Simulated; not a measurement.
**A short convergence ladder for ZnTe (R3m, 2 atoms in the cell)**

```xyz
2
Lattice="0.0000 3.0408 3.0408 3.0408 0.0000 3.0408 3.0408 3.0408 0.0000" Properties=species:S:1:pos:R:3 pbc="T T T"
Zn     0.0289     0.0289     0.0289
Te     1.5204     1.5204     1.5204
```

Base method: PBE (plane waves, PAW).

Base settings: basis.ecutwfc = 420 eV; kpoints.mp_grid.grid = 7 7 7; hamiltonian.xc = pbe; hamiltonian.pseudopotentials = {kind: paw} (the program's default PAW files); scf.occupations.method = fermi_dirac; scf.occupations.width = 0.05 eV.

**The width of Fermi-Dirac smearing**

The mesh stays at the base's, so the ladder's end is converged at best in this setting alone.

Only quantities that move along the ladder and can be compared are tabulated.

```tsv
scf.occupations.width	free energy less the last step's (meV/atom)	pressure (GPa)	largest difference of a force vector from the last step's (eV/Å)
1 eV	-360.36	5.19	0.035
0.5 eV	-27.68	2.74	0.010
0.2 eV	-0.25	2.38	0.000
0.1 eV	0.00	2.37	0.000
0.02 eV	0.00	2.37	0.000
```

Widest scf.occupations.width that holds the free energy within 1 meV/atom of the last step, with all finer ones: 0.2 eV; the step before is off by 28 meV/atom.

Widest scf.occupations.width that holds the forces within 0.02 eV/Å of the last step, with all finer ones: 0.5 eV; the step before is off by 0.035 eV/Å.

Widest scf.occupations.width that holds the pressure within 1 GPa of the last step, with all finer ones: 0.5 eV; the step before is off by 2.8 GPa.

On the base run: the starting cell has typed, rounded lattice constants, without a prior relaxation at this level. Its lattice was rescaled by up to half a per cent. One atom was moved a little off its site on purpose. The program's pressure includes its estimate of the finite-basis (Pulay) stress.

Keys are those of the program.
